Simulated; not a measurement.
## SnO under a change: biaxial strain −0.82 %, plane normal [001], relaxed out of plane

Start from SnO (space group P4/nmm, No. 129; a = 3.767 Å, c = 4.557 Å; layered, stacked along the Cartesian z axis; relaxed with 0.1 eV smearing). Axes: x, y, z lie along a, b, c of the conventional cell.

One thing is altered: compressive biaxial strain of 0.82 % in the plane normal to [001], as in epitaxy on a mismatched substrate; the out-of-plane cell vector and the atoms relax.

Computed with Kohn–Sham DFT with the PBEsol-D3(BJ) functional, run with PAW and 420 eV plane waves, no spin-orbit coupling, earlier PAW set. Γ-centred 15×15×13 mesh, Fermi–Dirac width 0.1 eV.

The space group is still P4/nmm (No. 129) and the shortest interatomic distance decreases by 0.007 Å to 2.203 Å. The pressure (mean of the normal stresses, compression positive) goes from zero to 1.0 GPa and the band gap remains zero. The out-of-plane strain is +0.48 % and the mean in-plane stress (compression positive) amounts to +1.5 GPa.

Final structure (turned so that z lies along the plane normal):

```yaml
crystal:
  lattice:
    - [3.73659, 0.00000, 0.00000]
    - [0.00000, 3.73659, 0.00000]
    - [0.00000, 0.00000, 4.57921]
  atoms:
    - { symbol: Sn, position: [0.50000, 0.00000, 0.25501] }
    - { symbol: Sn, position: [0.00000, 0.50000, 0.74499] }
    - { symbol: O, position: [0.00000, 0.00000, 0.00000] }
    - { symbol: O, position: [0.50000, 0.50000, 0.00000] }
```

Cost of the whole job for the changed cell (relaxation, final SCF and bands): roughly 3.0 core-minutes.

Stability against distortions was not tested. All final runs are without spin polarisation. A zero or small gap of SnO can be the functional's error rather than a property of the material.
